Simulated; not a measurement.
A geometry from early in the relaxation of the (10-12) surface of WC-type MoN in its 1x1 cell (cut with top plane Mo, bottom plane N), outermost plane spacing 0.41 Å in the ideal cut.

```xyz
18
Lattice="2.8716 0.0000 0.0000 0.0000 5.7327 0.0000 0.0000 0.0000 26.5000" Properties=species:S:1:pos:R:3 pbc="T T T"
N      1.4358     1.5855     8.2119
Mo     1.4358     3.5460     8.5835
N      0.0000     4.9842     9.3614
Mo     0.0000     1.4000     9.6802
N      1.4358     2.8227    10.5622
Mo     1.4358     4.9716    10.9671
N      0.0000     0.6757    11.7886
Mo     0.0000     2.8239    12.2122
N      1.4358     4.2578    13.0335
Mo     1.4358     0.6744    13.4546
N      0.0000     2.1088    14.2867
Mo     0.0000     4.2584    14.6938
N      1.4358     5.6842    15.5273
Mo     1.4358     2.1014    15.9474
N      0.0000     3.5426    16.7432
Mo     0.0000     5.7053    17.1957
N      1.4358     1.3385    17.9392
Mo     1.4358     3.4456    18.3116
```

Slab: 18 atoms, Mo9N9, 10.3 Å thick at the start (thin: gaps and levels are the slab's own); k 13x7x1, smearing 0.1 eV, dipole-corrected; one frame; start symmetry kept, larger cells not searched; no spin, no spin-orbit, no U.

Task: Which of the free atoms feel forces over three tenths of the largest in PBE, and what are they?

Result: 

| atom | Fx (eV/Å) | Fy | Fz |
|---|---|---|---|
| N1 | 0.00 | 1.32 | 1.15 |
| Mo2 | 0.00 | -1.10 | 0.19 |
| Mo18 | 0.00 | -0.40 | -0.85 |
| Mo4 | 0.00 | -0.07 | -0.72 |
| N15 | 0.00 | 0.11 | 0.57 |
| Mo16 | 0.00 | 0.49 | 0.24 |
